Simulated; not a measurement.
# As, element substitutions

Consider As in the A7 type structure (space group R-3m, No. 166; a = 3.7454 Å, c = 9.7545 Å (hexagonal axes); layered).

Each row replaces one element on all its sites; cell and atoms are relaxed.

The values are results of PBEsol-D3(BJ), no SOC, not measurements.

```tsv
variant	shortest interatomic distance	density
base	2.517 Å	6.30 g/cm³
As → Ir	2.522 Å	19.90 g/cm³
As → P	2.326 Å	3.72 g/cm³
As → Se	2.757 Å	6.26 g/cm³
As → Sb	(withheld)	(withheld)
```

Question: Some entries are withheld; estimate them.

Answer: 
- As → Sb, shortest interatomic distance: 2.910 Å
- As → Sb, density: 7.17 g/cm³

Whether these cells are dynamically stable was not tested. As relaxed here, Ir is a hypothetical phase, not in the database extracts checked. For P and Se in this form, whether it has been made was not checked. All final runs are without spin polarisation. Ir (to Pm-3m) and Se (to Pm-3m) changed shape or symmetry markedly on relaxing and may have left the parent's structure type. This is not the structure that P has at room temperature and ambient pressure. This is not the structure that Se has at room temperature and ambient pressure.
